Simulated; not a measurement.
Start of a relaxation of GaN-ML on MoS2 (MoS2 trigonal-prismatic (1H); GaN-ML a predicted or substrate-bound sheet, here free; layers strained to one cell):

```yaml
crystal:
  lattice:
    - [3.15398, 0.00000, 0.00000]
    - [-1.57699, 2.73143, 0.00000]
    - [0.00000, 0.00000, 24.47000]
  atoms:
    - { symbol: S, position: [0.66667, 0.33333, 0.36780] }
    - { symbol: Mo, position: [0.33333, 0.66667, 0.43155] }
    - { symbol: S, position: [0.66667, 0.33333, 0.49530] }
    - { symbol: Ga, position: [0.66667, 0.33333, 0.63220] }
    - { symbol: N, position: [0.33333, 0.66667, 0.63220] }
```

All values below come from PBE+D3(BJ) (plane waves to 420 eV, PAW). No spin–orbit coupling; the runs are not spin-polarised. Its k-point mesh 12×12×1, Fermi–Dirac width 0.01 eV. A dipole correction is on.

Held fixed: the whole cell; free forces relaxed under 0.012 eV/Å.

Problem. What does it relax into, and how much energy is released?

Solution. The energy falls by 0.020 eV, and the end has space group P3m1, which the start had and the run cannot lower; the largest move of an atom within the cell is 0.185 Å (Ga4).

```yaml
crystal:
  lattice:
    - [3.15398, 0.00000, 0.00000]
    - [-1.57699, 2.73143, 0.00000]
    - [0.00000, 0.00000, 24.47000]
  atoms:
    - { symbol: S, position: [0.66667, 0.33333, 0.37201] }
    - { symbol: Mo, position: [0.33333, 0.66667, 0.43605] }
    - { symbol: S, position: [0.66667, 0.33333, 0.50002] }
    - { symbol: Ga, position: [0.66667, 0.33333, 0.62463] }
    - { symbol: N, position: [0.33333, 0.66667, 0.62634] }
```
